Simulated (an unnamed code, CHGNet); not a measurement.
Segregation of Fe: Al (fcc), Σ3 (112) [1-10] symmetric tilt

One Fe atom replaces one Al atom in a bicrystal of 24 atoms (one solute to 20 Å² of one boundary, a high coverage; the cell repeats every 2.86 Å along the tilt axis, so the Fe atoms form close-packed rows, not isolated solutes, at the reference site too); atoms relaxed, cell held. Energies count from the site farthest from both boundaries, which lies only 5.0 Å away; negative means that the solute is drawn to the site. The cell is neutral. 

Levels: PBE (unnamed code, plane waves, PAW) and the machine-learned potential CHGNet 0.3.0. Scalar-relativistic, no spin-orbit coupling.

```json
[
 {"distance (Å)": "0.11", "PBE (eV)": "-0.08", "CHGNet (eV)": "0.15"},
 {"distance (Å)": "0.98", "PBE (eV)": "-0.39", "CHGNet (eV)": "-0.04"},
 {"distance (Å)": "1.08", "PBE (eV)": "0.06", "CHGNet (eV)": "0.19"},
 {"distance (Å)": "1.52", "PBE (eV)": "-0.05", "CHGNet (eV)": "0.07"},
 {"distance (Å)": "5.00", "PBE (eV)": "0.00", "CHGNet (eV)": "0.00"}
]
```
